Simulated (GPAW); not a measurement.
```
Ba3ZnN2O
1.0
    4.09084     0.00000     0.00000
    0.00000     4.09084     0.00000
    0.00000     0.00000     9.16087
Ba Zn N O
3 1 2 1
Direct
  0.00000   0.00000   0.21788
  0.00000   0.00000   0.78212
  0.50000   0.50000   0.50000
  0.50000   0.50000   0.00000
  0.50000   0.50000   0.80054
  0.50000   0.50000   0.19946
  0.00000   0.00000   0.50000
```

Method of the run: LDA (Perdew-Wang 92), GPAW PAW datasets LDA (gpaw-data 1.0.1) (plane waves; GPAW).

The set-up and first iterations of a GPAW log for Ba3ZnN2O (P4/mmm, 7 atoms in the cell):

```
Input parameters:
  convergence: {bands: -6,
                density: 1e-05}
  kpts: {gamma: True,
         size: (6, 6, 3)}
  maxiter: 120
  mode: {ecut: 950,
         name: pw}
  nbands: -8
  occupations: {name: fermi-dirac,
                width: 0.02}
  symmetry: {symmorphic: False,
             tolerance: 0.0005}

species:
  Ba:
    name: Barium
    Z: 56.0
    valence: 10
    core: 46
    charge: 0.0
    file: Ba.LDA.gz

    # Using partial waves for Ba as LCAO basis

  Zn:
    name: Zinc
    Z: 30.0
    valence: 12
    core: 18
    charge: 0.0
    file: Zn.LDA.gz

    # Using partial waves for Zn as LCAO basis

  N:
    name: Nitrogen
    Z: 7.0
    valence: 5
    core: 2
    charge: 0.0
    file: N.LDA.gz

    # Using partial waves for N as LCAO basis

  O:
    name: Oxygen
    Z: 8.0
    valence: 6
    core: 2
    charge: 0.0
    file: O.LDA.gz

    # Using partial waves for O as LCAO basis

Reference energy: -717080.879317  # eV

   [... lines left out ...]
  Damping of long wavelength oscillations: 50

Hamiltonian:
  XC and Coulomb potentials evaluated on a 60*60*140 grid
  External potential:
    NoExternalPotential

Number of atoms: 7
Number of atomic orbitals: 36
Number of bands in calculation: 37
Number of valence electrons: 58
Bands to converge: 31

Density initialized from atomic densities
  36 bands from LCAO basis set
  1 band from random numbers

Atomic positions and initial magnetic moments

Positions:
   0 Ba     0.000000    0.000000    1.995971    ( 0.0000,  0.0000,  0.0000)
   1 Ba     0.000000    0.000000    7.164901    ( 0.0000,  0.0000,  0.0000)
   2 Ba     2.045421    2.045421    4.580436    ( 0.0000,  0.0000,  0.0000)
   3 Zn     2.045421    2.045421    0.000000    ( 0.0000,  0.0000,  0.0000)
   4 N      2.045421    2.045421    7.333644    ( 0.0000,  0.0000,  0.0000)
   5 N      2.045421    2.045421    1.827228    ( 0.0000,  0.0000,  0.0000)
   6 O      0.000000    0.000000    4.580436    ( 0.0000,  0.0000,  0.0000)

Unit cell:
           periodic     x           y           z      points  spacing
  1. axis:    yes    4.090843    0.000000    0.000000    30     0.1364
  2. axis:    yes    0.000000    4.090843    0.000000    30     0.1364
  3. axis:    yes    0.000000    0.000000    9.160872    70     0.1309

  Lengths:   4.090843   4.090843   9.160872
  Angles:   90.000000  90.000000  90.000000

Effective grid spacing dv^(1/3) = 0.1345
     iter     time        total  log10-change:
                         energy   eigst   dens
iter:   1 --:--:--   -47.931759   +0.69
iter:   2 --:--:--   -45.578224   -0.27  -0.87
iter:   3 --:--:--   -41.246051   -0.50  -0.94
iter:   4 --:--:--   -41.077303   -0.72  -1.22
iter:   5 --:--:--   -40.855694   -1.09  -1.37
iter:   6 --:--:--   -40.759677   -1.68  -1.58
iter:   7 --:--:--   -40.804643   -1.57  -1.87
iter:   8 --:--:--   -40.704997   -2.06  -1.86
iter:   9 --:--:--   -40.713826   -3.02  -2.36
iter:  10 --:--:--   -40.704916c  -3.44  -2.26
iter:  11 --:--:--   -40.710732c  -2.91  -2.53
iter:  12 --:--:--   -40.703173c  -3.34  -2.47
iter:  13 --:--:--   -40.703153c  -4.48  -3.04
iter:  14 --:--:--   -40.703184c  -4.92  -3.12
```

Task: Will this run converge, and how will it end?

Result: The run converged in 30 iterations. Its thresholds were met; that alone does not show that basis and mesh suffice. It ends on: free energy E − TS (from the program's reference atoms) -40.7031 eV; top of the valence band (on the code's own zero) 7.21 eV; gap on the k-point mesh 0.52 eV; largest force (vector length) 0.382 eV/Å. The log goes on:

```
   [... 5 lines left out ...]
iter:  20 --:--:--   -40.703097c  -6.09  -3.94
iter:  21 --:--:--   -40.703094c  -6.66  -4.12
iter:  22 --:--:--   -40.703093c  -7.16  -4.14
iter:  23 --:--:--   -40.703093c  -6.82  -4.18
iter:  24 --:--:--   -40.703093c  -7.65c -4.42
iter:  25 --:--:--   -40.703093c  -7.40c -4.43
iter:  26 --:--:--   -40.703093c  -7.14  -4.48
iter:  27 --:--:--   -40.703093c  -7.43c -4.48
iter:  28 --:--:--   -40.703093c  -7.29  -4.73
iter:  29 --:--:--   -40.703093c  -7.55c -4.57
iter:  30 --:--:--   -40.703093c  -8.59c -5.12c
Converged after 30 iterations.

Dipole moment: (-0.000000, -0.000000, 0.000000) |e|*Ang

Energy contributions relative to reference atoms: (reference = -717080.879317)

Kinetic:        +28.162354
Potential:      -20.737039
External:        +0.000000
XC:             -48.338793
Entropy (-ST):   -0.000000
Local:           +0.210385
SIC:             +0.000000
--------------------------
Free energy:    -40.703093
Extrapolated:   -40.703093

Showing only first 2 kpts
 Kpt  Band  Eigenvalues  Occupancy
  0    27      7.12656    2.00000
  0    28      7.12656    2.00000
  0    29      7.76460    0.00000
  0    30      8.24796    0.00000

  1    27      7.21397    2.00000
  1    28      7.21397    2.00000
  1    29      7.81800    0.00000
  1    30      8.87673    0.00000

Fermi level: 7.47275

Gap: 0.518 eV
Transition (v -> c):
  (s=0, k=1, n=28, [0.00, 0.00, 0.33]) -> (s=0, k=19, n=29, [0.50, 0.50, 0.33])
Direct/indirect transitions are different
Direct gap: 0.581 eV
   [... lines left out ...]
Energy (eV): -40.703093

Forces in eV/Ang:
  0 Ba    0.00000    0.00000    0.06165
  1 Ba    0.00000    0.00000   -0.06165
  2 Ba    0.00000    0.00000    0.00000
  3 Zn   -0.00000    0.00000    0.00000
  4 N     0.00000    0.00000    0.38243
  5 N     0.00000    0.00000   -0.38243
  6 O    -0.00000   -0.00000    0.00000

Stress tensor:
     0.015756     0.000000     0.000000
     0.000000     0.015756     0.000000
     0.000000     0.000000     0.026886
Stress (GPa, Voigt): [2.5244 2.5244 4.3076 0.     0.     0.    ]
```

For comparison: a first run (DFT PBEsol, plane waves, GPAW PAW datasets PBEsol (made by gpaw-setup)) was changed to give this one (xc: PBEsol → LDA; potentials: GPAW PAW datasets LDA (gpaw-data 1.0.1)), and from it to this one the largest force goes from 0.009 to 0.382 eV/Å and the gap on the mesh goes from 0.535 to 0.518 eV.

The starting cell comes from a database of computed structures (which also holds hypothetical and non-ambient phases and stackings), without a prior relaxation at this level. Its lattice was rescaled by a random factor within 2.5 % of one.

The run was DFT LDA (Perdew-Wang 92), plane waves, GPAW PAW datasets LDA (gpaw-data 1.0.1). Main settings of its input:

* **mode**: pw
* **ecut**: 950 eV
* **xc**: LDA
* **kpts**: 6 6 3
* **mesh shift (steps)**: 0 0 0
* **occupations.name**: fermi-dirac
* **occupations.width**: 0.02 eV
* **nbands**: -8
* **convergence.density**: 1e-05 e/electron
* **convergence.bands**: -6
* **symmetry.symmorphic**: false
* **symmetry.tolerance**: 0.0005
